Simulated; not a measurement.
## Worked sum: energy change on adding I to slab B from I (Cmce)

We look at the energy change on adding I to slab B from I (Cmce). Reaction: cell B + I (Cmce) → cell A. Negative: the products are lower in energy.

A: a slab of Pt (fcc, Fm-3m) cut along (111), 16 atoms, hexagonal cell of 4.81 Å (20.1 Å²), symmetry P31m within 0.02 Å, 11.3 Å thick under 16 Å of vacuum, in-plane vectors held at the crystal's; planes from bottom to top: Pt3 × 5 | I, its two faces unlike (dipole correction applied); added, foreign or displaced atoms, above the top plane: I bound to 3 Pt at 2.74 Å; against B it holds I more, on a cell with three atoms a plane. Spin state of A with PBE: run without spin.

B: a slab of Pt (fcc, Fm-3m) cut along (111), 15 atoms, hexagonal cell of 4.81 Å (20.1 Å²), symmetry P-3m1 within 0.02 Å, 9.1 Å thick under 16 Å of vacuum, in-plane vectors held at the crystal's; planes from bottom to top: Pt3 × 5; all atoms within 0.5 Å of the crystal's sites, so no reconstruction; spin state with PBE: run without spin.

Method: PAW, neutral cells at 0 K with nuclei at rest, on structures from PBE+D3(BJ). The program runs with its PAW set soft_1. Other levels take these structures. The lattices are those relaxed with PBE+D3(BJ), so at other levels the solids can be strained, which adds to the spread. A dispersion term (D3(BJ), or D4 for r2SCAN) was computed beside these levels and is taken off wherever the name lacks it. Space groups of crystals are read within 0.01 Å. The runs are scalar-relativistic, without spin-orbit coupling. Cell A has symmetry P31m within 0.02 Å and got no random move, so less symmetric positions, which may lie lower, weren't tried.

Total energies of the cells in eV, at zero smearing width. They compare only within one column; the weights balance every element.

```tsv
cell	atoms	weight	PBE	RPBE
A: Pt(111) slab with I	16	+1	-195381.04940	-195597.96250
B: Pt(111) slab	15	−1	-187866.92067	-188074.88717
I (Cmce)	4	−1/4	-30051.91984	-30088.23354
```

PBE: (-195381.04940) − (-187866.92067) − 1/4 × (-30051.91984) = -1.149 eV.

RPBE: (-195597.96250) − (-188074.88717) − 1/4 × (-30088.23354) = -1.017 eV.

What follows from the PBE value: Per mole of the reaction as written, -1.149 eV × 96.485 = -110.9 kJ.
